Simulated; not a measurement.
This input is the reference run, V in the bcc (W type) structure (space group Im-3m, No. 229), computed with Kohn–Sham DFT with the PBE functional, run with PAW and 420 eV plane waves, scalar-relativistic without spin-orbit coupling, earlier PAW set:

Input:
```yaml
crystal:
  lattice:
    - [-1.4986904811, 1.4986904811, 1.4986904811]
    - [1.4986904811, -1.4986904811, 1.4986904811]
    - [1.4986904811, 1.4986904811, -1.4986904811]
  atoms:
    - { symbol: V, position: [0, 0, 0] }
basis: { ecutwfc: 420, ecutrho_ratio: 4, xc_grid: 2, fft_grid_basis: typed }
kpoints: { mp_grid: { grid: [22, 22, 22] } }
hamiltonian:
  xc: pbe
  dispersion: none
  pseudopotentials: { paw: { folder: ./paw }, kind: paw }
scf: { occupations: { method: fermi_dirac, width: 0.05 }, convergence: { dr2_threshold: 0.0000000001 } }
output: { forces: true, stress: true }
checkpoint: { write: state.ck, write_every: 1000 }
```

Write the input for this change: a free-standing slab of 2 layers (2 atoms, 1 a layer) is cut normal to [110], with 15 Å of vacuum and the in-plane cell held at bulk.


Input:
```yaml
crystal:
  lattice:
    - [2.5958080581, 0, 0]
    - [-0.8652693527, 2.4473513074, 0]
    - [0, 0, 17.1194684042]
  atoms:
    - { symbol: V, position: [0.25, 0.25, 0.4380977156] }
    - { symbol: V, position: [0.75, 0.75, 0.5619022844] }
basis: { ecutwfc: 420, ecutrho_ratio: 4, xc_grid: 2, fft_grid_basis: typed }
kpoints: { mp_grid: { grid: [19, 19, 1] } }
hamiltonian:
  xc: pbe
  dispersion: none
  pseudopotentials: { paw: { folder: ./paw }, kind: paw }
scf: { occupations: { method: fermi_dirac, width: 0.05 }, convergence: { dr2_threshold: 0.0000000002 } }
relax: { f_tol: 0.01, max_steps: 50 }
output: { forces: true, stress: true }
checkpoint: { write: state.ck, write_every: 1000 }
```
This is the input that was run; other choices of cell and start would serve too.

Stability against distortions was not tested. Seeded moments were not kept for the base. All final runs are without spin polarisation.
